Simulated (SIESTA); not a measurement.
# Short convergence ladders for a (001) slab of Ag (cut from a parent of space group no. 225; 4 atoms in the cell)

```
CELL_PARAMETERS angstrom
      2.90653     0.00000     0.00000
     -2.90653     2.90653     0.00000
      0.00000     0.00000    20.16570
ATOMIC_POSITIONS crystal
  Ag 0.00000 0.00000 0.44904
  Ag 0.00000 0.50000 0.34712
  Ag 0.00000 0.00000 0.65288
  Ag 0.00000 0.50000 0.55096
```

Base method: GGA PBE, numerical atomic orbitals TZP, PseudoDojo PBE standard norm-conserving potentials (rewritten from UPF to PSML) (SIESTA 5.4.2).

Base settings: XC.functional = GGA; XC.authors = PBE; potentials = PseudoDojo PBE standard; PAO.BasisSize = TZP; PAO.EnergyShift = 0.01 Ry; MeshCutoff = 350 Ry; kgrid.MonkhorstPack = 7 7 1; OccupationFunction = FD; ElectronicTemperature = 0.1 eV; MaxSCFIterations = 150.

Core times come from one kind of shared machine, to one figure; runs under 30 s give none. They scatter with the machine's load: their fall from 350 to 525 Ry is no effect of the cutoff.

**The vacuum**

The k-mesh stays at the base's, with one point along the surface normal. At the shortest vacuums, where neighbouring slabs bond, this is too coarse, and those energies carry its error too. As only the vacuum changes, the ladder's end is converged at best in this setting alone.

Only quantities that move along the ladder and can be compared are tabulated; forces are left out, as grid noise moves with the cell.

| vacuum between outermost atoms (Å) | free energy less the last step's (meV/atom) |
|---|---|
| 3.0 | -221.58 |
| 4.0 | -90.50 |
| 5.0 | -30.25 |
| 6.0 | -4.77 |
| 7.0 | -0.14 |
| 8.0 | -0.06 |
| 10.0 | 0.00 |
| 12.0 | 0.03 |
| 14.0 | -0.06 |
| 17.0 | -0.04 |
| 20.0 | -0.12 |
| 25.0 | -0.05 |
| 30.0 | 0.00 |

Smallest vacuum between outermost atoms (Å) that holds the free energy within 1 meV/atom of the last step, with all finer ones: 7.0; the step before is off by 4.8 meV/atom.

**The cutoff of the real-space grid**

The k-mesh stays at the base's, so the ladder's end is converged at best in this setting alone.

Only quantities that move along the ladder and can be compared are tabulated.

| MeshCutoff | free energy less the last step's (meV/atom) | core time / last (rough) |
|---|---|---|
| 175 Ry (209 Ry used) | -9.09 | – |
| 210 Ry (236 Ry used) | -6.37 | – |
| 245 Ry (306 Ry used) | -3.75 | 0.3 |
| 298 Ry (306 Ry used) | -3.45 | – |
| 350 Ry (419 Ry used) | -1.12 | 0.6 |
| 420 Ry (471 Ry used) | -0.73 | 0.5 |
| 525 Ry (530 Ry used) | -0.38 | 0.4 |
| 700 Ry (766 Ry used) | 0.00 | 1 |

Coarsest MeshCutoff that holds the free energy within 2 meV/atom of the last step, with all finer ones: 350 Ry (419 Ry used); the step before is off by 3.5 meV/atom.

Two neighbours can agree and both be off, here because both requests end at the same cutoff in use (306 Ry): 245 Ry and 298 Ry differ by 0.30 meV/atom in the free energy, yet lie about 3.5 meV/atom from the last step.

On the base run: the starting cell has typed, rounded lattice constants, without a prior relaxation at this level. The slab is cut from that crystal, and its faces are unrelaxed. Its lattice was rescaled by up to half a per cent. Values carry the incompleteness of an atom-centred basis.
